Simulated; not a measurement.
Antifluorite Rb2S, treated with PBE0 (plane waves, PAW).

Run with plane-wave cutoff 460 eV, 6×6×6 k mesh, Fermi–Dirac smearing 0.01 eV, scalar-relativistic PAW data made under PBE.

Cell (measured lattice):

```cif
data_Rb8S4
_chemical_formula_sum 'Rb8 S4'
_space_group_name_H-M_alt 'Fm-3m'
_space_group_IT_number 225
_space_group_name_Hall '-F 4 2 3'
_cell_length_a 7.64980
_cell_length_b 7.64980
_cell_length_c 7.64980
_cell_angle_alpha 90.000
_cell_angle_beta 90.000
_cell_angle_gamma 90.000
loop_
_atom_site_label
_atom_site_type_symbol
_atom_site_symmetry_multiplicity
_atom_site_Wyckoff_symbol
_atom_site_fract_x
_atom_site_fract_y
_atom_site_fract_z
_atom_site_occupancy
Rb1 Rb 8 c 0.25000 0.25000 0.25000 1
S1 S 4 a 0.00000 0.00000 0.00000 1
```
(The calculation used a cell of 3 atoms; values per cell refer to that cell.)

### Question
Give the computed band gap and smallest direct gap on the k points sampled.

### Answer

band gap: 3.73 eV (on the SCF k mesh)
smallest direct gap on the k points sampled: 4.17 eV

Note: cell and atoms aren't relaxed at this level (pressure 0.9 GPa).

Spin–orbit coupling is not included.

Static lattice: no zero-point or thermal effects.

Computing time: very roughly 80 core-seconds.

The program is a code for electronic structure.
